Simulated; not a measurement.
**Effect of pressure 0.3 GPa on CdTe**

Start from CdTe in the rock salt structure (space group Fm-3m, No. 225; a = 6.1252 Å).

Perturbation: a hydrostatic pressure of 0.3 GPa.

Calculations: PBE/PAW, no spin-orbit coupling. k-mesh 13×13×13 (Γ-centred); smearing 0.05 eV (Fermi–Dirac).

The density goes up by 0.04 g/cm³ (6.94 g/cm³ → 6.98 g/cm³) and the lattice parameter a decreases by 1.3 pm, from 612.5 pm to 611.2 pm. The enthalpy H = E + PV relative to the base's energy amounts to +0.05 eV/atom and the band gap stays zero.

Cost of the whole job for the changed cell (relaxation, final SCF and bands): around 27 core-seconds (rough).

Load acts through the strain it causes; cell and atoms are relaxed under it. No phonon test of stability was made. The final runs are not spin-polarised. This is not the structure that CdTe has at room temperature and ambient pressure.
